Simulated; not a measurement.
**What uniaxial stress, 8 GPa tension along x does to BeS**

Take BeS in the zinc blende structure (space group F-43m, No. 216; a = 4.8760 Å) as the base. Axes: x, y, z lie along the cube axes.

One thing is altered: uniaxial stress, 8 GPa tension along x; all other stress components relax to zero.

Level of theory: PBE/PAW, without spin-orbit coupling. Settings: 12×12×12 k-points, 0.05 eV Fermi–Dirac smearing.

Volume per atom: 14.93 Å³ (base 14.49 Å³)
Space group: I-4m2 (No. 119) (base F-43m (No. 216))
Shortest interatomic distance: 2.135 Å (base 2.111 Å)
Energy relative to the base (free energy F): +22 meV/atom
Band gap: 2.89 eV (base 3.15 eV)
Gap character: indirect, Γ → X
Smallest direct gap: 5.30 eV (base 5.61 eV)
Electron mass: 0.82 mₑ along k, 0.31 mₑ across (at X) (base 0.84 mₑ along k, 0.29 mₑ across (at X))
Valence-band top at Γ (three highest levels, from the VBM): 0.00, 0.00, -0.44 eV (base 0.00, 0.00, 0.00 eV)
Valley order (the lowest conduction-band minima on the path, energy above the VBM, named in the base's zone): X along [001] 2.89 eV; X along [100] 3.46 eV (base X along ⟨100⟩ 3.15 eV)
Strain response (xx, yy, zz): (+6.18, −1.49, −1.49) %

Effective masses come from finite differences of ±0.01 Å⁻¹. Along k means along the line from Γ to the band edge. Beyond what the load breaks, stability against distortions was not tested. Labels are those of the standard path for the cell's own space group.
